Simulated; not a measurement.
Start of a relaxation of (AlAs)7/(MgS)9 zinc blende (110) superlattice on AlAs (MgS held in this type, which need not be the stable form):

```
CELL_PARAMETERS angstrom
      4.05122     0.00000     0.00000
      0.00000     5.72716     0.00000
      0.00000     0.00000    32.24751
ATOMIC_POSITIONS crystal
  Al 0.00000 0.00000 0.00000
  As 0.50000 0.25000 0.00000
  Al 0.50000 0.50000 0.06281
  As 0.00000 0.75000 0.06281
  Al 0.00000 0.00000 0.12563
  As 0.50000 0.25000 0.12563
  Al 0.50000 0.50000 0.18844
  As 0.00000 0.75000 0.18844
  Al 0.00000 0.00000 0.25126
  As 0.50000 0.25000 0.25126
  Al 0.50000 0.50000 0.31407
  As 0.00000 0.75000 0.31407
  Al 0.00000 0.00000 0.37689
  As 0.50000 0.25000 0.37689
  Mg 0.50000 0.50000 0.43942
  S  0.00000 0.75000 0.43942
  Mg 0.00000 0.00000 0.50168
  S  0.50000 0.25000 0.50168
  Mg 0.50000 0.50000 0.56393
  S  0.00000 0.75000 0.56393
  Mg 0.00000 0.00000 0.62619
  S  0.50000 0.25000 0.62619
  Mg 0.50000 0.50000 0.68844
  S  0.00000 0.75000 0.68844
  Mg 0.00000 0.00000 0.75070
  S  0.50000 0.25000 0.75070
  Mg 0.50000 0.50000 0.81295
  S  0.00000 0.75000 0.81295
  Mg 0.00000 0.00000 0.87521
  S  0.50000 0.25000 0.87521
  Mg 0.50000 0.50000 0.93747
  S  0.00000 0.75000 0.93747
```

Calculation: PBE (plane waves to 420 eV, PAW). Spin–orbit coupling is left out. Its k-point mesh 6×4×1, Fermi–Dirac width 0.01 eV.

Held fixed: cell quantities a, b, angles; free forces relaxed under 0.02 eV/Å.

Problem. What does it relax into, and how much energy is released?

Solution. The energy falls by 0.270 eV, and the end has space group Pmm2, which the start had and the run cannot lower.

```
CELL_PARAMETERS angstrom
      4.05122     0.00000     0.00000
      0.00000     5.72716     0.00000
      0.00000     0.00000    32.20941
ATOMIC_POSITIONS crystal
  Al 0.00000 0.98054 0.00122
  As 0.50000 0.22295 0.99973
  Al 0.50000 0.46375 0.06290
  As 0.00000 0.71503 0.06214
  Al 0.00000 0.96624 0.12533
  As 0.50000 0.21615 0.12584
  Al 0.50000 0.46627 0.18844
  As 0.00000 0.71640 0.18844
  Al 0.00000 0.96624 0.25156
  As 0.50000 0.21615 0.25105
  Al 0.50000 0.46375 0.31399
  As 0.00000 0.71503 0.31475
  Al 0.00000 0.98054 0.37567
  As 0.50000 0.22295 0.37716
  Mg 0.50000 0.51326 0.43884
  S  0.00000 0.76889 0.43861
  Mg 0.00000 0.02918 0.50110
  S  0.50000 0.27473 0.50268
  Mg 0.50000 0.52809 0.56442
  S  0.00000 0.77611 0.56346
  Mg 0.00000 0.02711 0.62600
  S  0.50000 0.27515 0.62637
  Mg 0.50000 0.52728 0.68844
  S  0.00000 0.77570 0.68844
  Mg 0.00000 0.02711 0.75089
  S  0.50000 0.27515 0.75051
  Mg 0.50000 0.52809 0.81247
  S  0.00000 0.77611 0.81343
  Mg 0.00000 0.02918 0.87579
  S  0.50000 0.27473 0.87421
  Mg 0.50000 0.51326 0.93805
  S  0.00000 0.76889 0.93827
```
